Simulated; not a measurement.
We look at the surface energy of the KLiC32 slab, the mean of its two faces, with the listed reservoirs for the atoms in excess. It includes the energy of taking K and Li from their metals into the space between the two carbon sheets, so it can be negative. Reaction: 32 C (graphite) + Li (bcc) + K (bcc) → cell A.

Cell A: a slab of composition KLiC32 built on C (graphite, P6₃/mmc) (0001), with 16 atoms on that crystal's sites, 34 atoms, oblique cell of 9.86 × 4.93 Å (42.1 Å²), symmetry Pmmm within 0.02 Å, 5.1 Å thick under 15 Å of vacuum, in-plane vectors held at the crystal's; planes from bottom to top: C16 | KLi | C16; foreign atoms: Li midway between the two carbon sheets, its nearest contact Li···C 2.69 Å; K also midway between them, with 12 C at 2.87–2.90 Å; spin state with PBE: run without spin, k-point mesh 3×5×1.
```
CELL_PARAMETERS angstrom
      9.85996     0.00000     0.00000
     -2.46499     4.26949     0.00000
      0.00000     0.00000    20.24626
ATOMIC_POSITIONS crystal
  C  0.08374 0.33412 0.38709
  C  0.16730 0.16730 0.38501
  C  0.08374 0.83335 0.38709
  C  0.16702 0.66702 0.38421
  C  0.33346 0.33346 0.37859
  C  0.41645 0.16670 0.37523
  C  0.33289 0.83289 0.37711
  C  0.41645 0.66620 0.37523
  C  0.58355 0.33380 0.37523
  C  0.66711 0.16711 0.37711
  C  0.58355 0.83330 0.37523
  C  0.66654 0.66654 0.37859
  C  0.83298 0.33298 0.38421
  C  0.91626 0.16665 0.38709
  C  0.83270 0.83270 0.38501
  C  0.91626 0.66588 0.38709
  Li 0.00000 0.00000 0.50000
  K  0.50000 0.00000 0.50000
  C  0.08374 0.33412 0.61291
  C  0.16730 0.16730 0.61499
  C  0.08374 0.83335 0.61291
  C  0.16702 0.66702 0.61579
  C  0.33346 0.33346 0.62141
  C  0.41645 0.16670 0.62477
  C  0.33289 0.83289 0.62289
  C  0.41645 0.66620 0.62477
  C  0.58355 0.33380 0.62477
  C  0.66711 0.16711 0.62289
  C  0.58355 0.83330 0.62477
  C  0.66654 0.66654 0.62141
  C  0.83298 0.33298 0.61579
  C  0.91626 0.16665 0.61291
  C  0.83270 0.83270 0.61499
  C  0.91626 0.66588 0.61291
```

Reference: C (graphite, P6₃/mmc), 32 atoms in the cell, the relaxed perfect crystal repeated, atoms not moved again, k-point mesh 3×5×3 on the run's own vectors.

Reference: Li (bcc, Im-3m), 1 atom in the cell, k-point mesh 24×24×24 on the run's own vectors. Conventional cell: a = b = c = 3.322 Å, α = β = γ = 90.00°.

Reference: K (bcc, Im-3m), 1 atom in the cell, k-point mesh 16×16×16 on the run's own vectors. Conventional cell: a = 5.1737 Å, b = 5.1737 Å, c = 5.1737 Å, α = 90.00°, β = 90.00°, γ = 90.00°.

Plane-wave PAW calculations with the program, its default PAW set, cutoff 420 eV, 500 eV for r2SCAN. The structures are at rest with PBE+D3(BJ), within the held lattices; other levels are single points on them. Neutral cells; Fermi-Dirac smearing of at most 0.10 eV in the solids, energies taken to zero width. The lattices are those relaxed with PBE+D3(BJ) or held as stated, so at other levels the solids can be strained, which adds to the spread. Larger cells are relaxed from a start prepared with the learned potential CHGNet, on a coarser mesh till forces fall under 0.03 eV/Å, which some starts already meet. A dispersion term (D3(BJ), or D4 for r2SCAN) was computed beside these levels and is taken off wherever the name lacks it. Static lattices, no vibrational contributions. No structure search was made; lower ones may exist. No correction for cell size. Cell A has symmetry Pmmm within 0.02 Å and got no random move, so less symmetric positions, which may lie lower, weren't tried.

Problem. Predict the value from PBE.

Solution. -0.05 J/m², for 32 C (graphite) + Li (bcc) + K (bcc) → cell A.

Problem. What do the other levels give, and how wide is the spread?

Solution. 
| Method | value (J/m²) | less PBE |
|---|---|---|
| PBE+D3(BJ) | 0.33 | 0.38 |
| r2SCAN | 0.02 | 0.07 |

The levels shown span 0.38 J/m², from PBE (-0.05) to PBE+D3(BJ) (0.33).
